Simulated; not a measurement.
The parent structure is Sn (space group I4_1/amd, No. 141; relaxed with 0.1 eV smearing).

```xyz
2
Lattice="-2.9747 2.9747 1.6068 2.9747 -2.9747 1.6068 2.9747 2.9747 -1.6068" Properties=species:S:1:pos:R:3 pbc="T T T"
Sn     0.0000     2.9747     0.8034
Sn     0.0000     0.0000     0.0000
```

Cartesian axes are those of the cell as printed.

Level of theory: PBE (PAW, no SOC).

It is then changed as follows: tensile biaxial strain of 1.04 % in the plane normal to [001], as in epitaxy on a mismatched substrate; the out-of-plane cell vector and the atoms relax.

Q: What does the calculation give for the ratio −ε⊥/ε∥ after the change?

A: The ratio −ε⊥/ε∥ is 0.82.

Q: What does the calculation give for the in-plane stress after the change?

A: The mean in-plane stress (compression positive) amounts to -0.9 GPa.

Q: What happens to the energy relative to the base?

A: The energy increases by 1.8 meV/atom.

The strained crystal was relaxed in a doubled cell and then solved in the primitive one on another k-mesh, where a compressive stress of 0.19 GPa is left along [001]. The ratio −ε⊥/ε∥ and the in-plane stress are therefore rough. Stability against distortions was not tested.
